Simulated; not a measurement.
Start of a relaxation of zinc-blende ZnSe (1 1 1) on zinc-blende InP (1 1 1) (film strained to the substrate, started from cuts of the bulks and a machine-learned relaxation; slabs In4P4 and Se4Zn4, stacked periodically without vacuum, so that P meets Se at one interface and Zn meets In at the other), prepared with a machine-learned potential:

```
CELL_PARAMETERS angstrom
      4.21436     0.00000     0.00396
     -2.10718     3.64974     0.01454
     -0.50427    -1.39277    26.89830
ATOMIC_POSITIONS crystal
  In 0.02715 0.01870 0.02922
  In 0.42919 0.70284 0.16205
  In 0.80296 0.41827 0.28957
  In 0.21439 0.16212 0.41637
  P  0.37165 0.69232 0.06451
  P  0.77082 0.38124 0.19365
  P  0.14643 0.09668 0.32112
  P  0.50995 0.82171 0.45442
  Se 0.13945 0.71238 0.51814
  Se 0.02770 0.16969 0.63484
  Se 0.72260 0.54502 0.75512
  Se 0.42014 0.91254 0.87529
  Zn 0.35935 0.82887 0.60795
  Zn 0.04772 0.20175 0.72596
  Zn 0.74550 0.57074 0.84499
  Zn 0.45934 0.90229 0.96632
```

All values below come from PBE (plane waves to 420 eV, PAW). Spin–orbit coupling is left out; the runs are not spin-polarised. Its k-point mesh 6×6×1, Fermi–Dirac width 0.05 eV.

Held fixed: cell quantities a, b, gamma; free forces relaxed under 0.04 eV/Å.

**Question.** What does it relax into, and how much energy is released?

**Answer.** The energy falls by 0.787 eV, and the end has space group P1.

```
CELL_PARAMETERS angstrom
      4.21327     0.00037    -0.09586
     -2.10670     3.64958     0.05825
     -1.14232    -1.44282    27.86264
ATOMIC_POSITIONS crystal
  In 0.79134 0.98730 0.04678
  In 0.19952 0.70005 0.17111
  In 0.60858 0.41361 0.29471
  In 0.03003 0.10617 0.41891
  P  0.14347 0.66572 0.07798
  P  0.55157 0.37815 0.20169
  P  0.96046 0.09209 0.32566
  P  0.38090 0.78647 0.44959
  Se 0.31741 0.93985 0.52468
  Se 0.18615 0.14498 0.63104
  Se 0.91970 0.53231 0.74739
  Se 0.65687 0.90939 0.86440
  Zn 0.51613 0.78221 0.60011
  Zn 0.23582 0.18788 0.71850
  Zn 0.97194 0.56479 0.83478
  Zn 0.72444 0.94617 0.95220
```
